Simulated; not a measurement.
## AlAs, carrier doping

Start from AlAs in the zinc blende structure (space group F-43m, No. 216; a = 5.728 Å).

Carriers are added at fixed cell with a uniform background; the Fermi–Dirac width is that of 300 K.

Levels (PAW): PBE (420 eV, scalar-relativistic without spin-orbit coupling); r2SCAN (500 eV, spin-orbit coupling left out).

The base cell above is that of PBE; each level relaxes its own structures.

Notes on the quantities. Fermi level from band edge: Fermi level relative to the doped band's edge (positive inside the band; to 0.05 eV).

| case | Fermi level from band edge, PBE | Fermi level from band edge, r2SCAN |
|---|---|---|
| electrons 7.0×10^20 cm⁻³ | +0.30 eV | +0.35 eV |
| electrons 2.0×10^21 cm⁻³ | +0.55 eV | +0.60 eV |
| electrons 5.0×10^21 cm⁻³ | +0.85 eV | +0.95 eV |
| electrons 7.0×10^21 cm⁻³ | +1.00 eV | +1.10 eV |
| holes 7.0×10^20 cm⁻³ | +0.15 eV | +0.15 eV |
| holes 2.0×10^21 cm⁻³ | +0.30 eV | +0.30 eV |
| holes 5.0×10^21 cm⁻³ | +0.50 eV | +0.50 eV |
| holes 7.0×10^21 cm⁻³ | +0.60 eV | +0.60 eV |

The two levels differ by at most about 0.10 eV. Near ties aside, they put the cases in the same order.

Charged cell with a jellium background: band edges are those of the host's band count, energies are not comparable with the neutral cell, and many-body gap narrowing is missing. Whether these cells are dynamically stable was not tested.
